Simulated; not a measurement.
Several settings converged on Ni2Ge (P3m1, 6 atoms in the cell)

```
Ni2Ge
1.0
    3.99175     0.00000     0.00000
   -1.99588     3.45696     0.00000
    0.00000     0.00000     5.03895
Ni Ge
4 2
Direct
  0.66667   0.33333   0.25992
  0.33333   0.66667   0.75000
  0.00000   0.00000   0.00000
  0.00000   0.00000   0.50000
  0.66667   0.33333   0.75000
  0.33333   0.66667   0.25000
```

Base method: PBEsol, default PAW files made with PBE (plane waves).

Base settings: basis.ecutwfc = 420 eV; kpoints.mp_grid.grid = 10 10 7; hamiltonian.xc = pbesol; hamiltonian.pseudopotentials = {kind: paw} (the program's default PAW files); scf.occupations.method = fermi_dirac; scf.occupations.width = 0.1 eV.

The count of work is k-points × plane waves × bands × iterations; it is no time. Core times come from one kind of shared machine, to one figure; runs under 30 s give none.

**The k-point mesh at a smearing width of 0.02 eV**

In this ladder: scf.occupations.width = 0.02 eV.

Only quantities that move along the ladder and can be compared are tabulated.

```csv
kpoints.mp_grid.grid,free energy less the last step's (meV/atom),pressure (GPa),largest difference of a force vector from the last step's (eV/Å),count of work / last,core time / last (rough)
4 4 3,17.45,-2.52,0.007,0.011,–
6 6 4,-5.00,-2.97,0.010,0.030,–
9 9 6,-0.87,-2.90,0.007,0.076,–
13 13 9,-0.26,-2.88,0.003,0.20,0.2
19 19 13,0.03,-2.89,0.001,0.57,0.5
23 23 16,0.00,-2.88,0.000,1.0,1
```

Coarsest kpoints.mp_grid.grid that holds the forces within 0.005 eV/Å of the last step, with all finer ones: 13 13 9, at 0.20 of the last step's count of work and about 0.2 of the last step's time; the step before is off by 0.007 eV/Å.

Coarsest kpoints.mp_grid.grid that holds the free energy within 2 meV/atom of the last step, with all finer ones: 9 9 6, at 0.076 of the last step's count of work; the step before is off by 5.0 meV/atom.

Coarsest kpoints.mp_grid.grid that holds the pressure within 0.05 GPa of the last step, with all finer ones: 9 9 6, at 0.076 of the last step's count of work; the step before is off by 0.08 GPa.

**The width of Fermi-Dirac smearing**

In this ladder: kpoints.mp_grid.grid = 16 16 12.

Narrow widths need finer meshes than wide ones, so the last steps can hold mesh noise.

Only energies are tabulated. The pressure depends strongly on the width too: it is 3.16 GPa at 0.5 eV, against -2.72 GPa at 0.1 eV on the base mesh (10 10 7).

```csv
scf.occupations.width,free energy less the last step's (meV/atom),energy extrapolated to zero width less the last step's (meV/atom),core time / last (rough)
1 eV,-1075.37,1.06,1
0.5 eV,-248.80,15.88,1
0.3 eV,-77.79,4.05,1.0
0.1 eV,0.00,0.00,1
```

Widest scf.occupations.width that holds the energy extrapolated to zero width within 2 meV/atom: not settled: the last two steps still differ by 4.1 meV/atom, over half the tolerance, so the ladder does not show it.

Widest scf.occupations.width that holds the free energy within 5 meV/atom: not settled: the last two steps still differ by 78 meV/atom, over half the tolerance, so the ladder does not show it.

The extrapolation to zero width removes most of the smearing's effect on the energy.

On the base run: the starting cell comes from a database of computed structures (which also holds hypothetical and non-ambient phases and stackings), without a prior relaxation at this level. Its lattice was rescaled by up to half a per cent. One atom was moved a little off its site on purpose. Spin polarisation is off. The program's pressure includes its estimate of the finite-basis (Pulay) stress.

Left out of this page: 2 runs of the series outside the window shown, repeating another row's setting, or not comparable.

Keys are those of the program.
